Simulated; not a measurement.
What Ag → Co does to Ag

Start from Ag in the fcc (Cu type) structure (space group Fm-3m, No. 225; a = 4.0544 Å).

Perturbation: every Ag is replaced by Co, then cell and atoms are relaxed.

Calculations: unnamed code, PBEsol, PAW, cutoff 420 eV, no spin-orbit coupling. Γ-centred 23×23×23 mesh, Fermi–Dirac width 0.05 eV, for the changed cell.

The volume per atom decreases by 6.24 Å³ to 10.42 Å³ and the density decreases by 1.36 g/cm³ (10.75 g/cm³ → 9.39 g/cm³). The lattice parameter a falls by 1.1103 bohr to 6.551 bohr and the shortest interatomic distance decreases by 0.785 bohr (5.418 bohr → 4.633 bohr). The band gap remains zero and the magnetic state becomes ferromagnetic (base: not spin-polarised). The largest site moment goes from zero to 1.66 μB.

Other magnetic orders, which the real material may have, were not ruled out. Stability against distortions was not tested. This is not the structure that Co has at room temperature and ambient pressure.
